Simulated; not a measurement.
An input (PBEsol, no spin-orbit coupling):

Input:
```yaml
crystal:
  lattice:
    - [4.8876889205, 0, 0]
    - [2.4438444603, 4.232862771, 0]
    - [2.4438444603, -1.410954257, 4.0160292558]
  atoms:
    - { symbol: Ba, position: [0, 0, 0] }
    - { symbol: Te, position: [0, 0.5, 0.5] }
basis: { ecutwfc: 420, ecutrho_ratio: 4, xc_grid: 2, fft_grid_basis: typed }
kpoints: { mp_grid: { grid: [8, 8, 8] } }
hamiltonian:
  xc: pbesol
  dispersion: none
  pseudopotentials: { kind: paw }
scf: { occupations: { method: fermi_dirac, width: 0.05 } }
relax: { f_tol: 0.005, max_steps: 50, cell: { stress_tol: 0.01, fix: [a, b, gamma] } }
output: { forces: true, stress: true }
checkpoint: { write: state.ck, write_every: 1000 }
```

Which symmetry and how many k-points will the program report, and about how many plane waves at Γ?

Space group R-3m (ITA 166) with 12 operations, k-points 65 of 512, and 1639 plane waves at Γ.

The cells carry an imposed strain or load. No phonon test of stability was made. The cell was made from BaTe in the rock salt structure (space group Fm-3m, No. 225) by this change: biaxial strain −0.42 %, plane normal [111], relaxed out of plane.
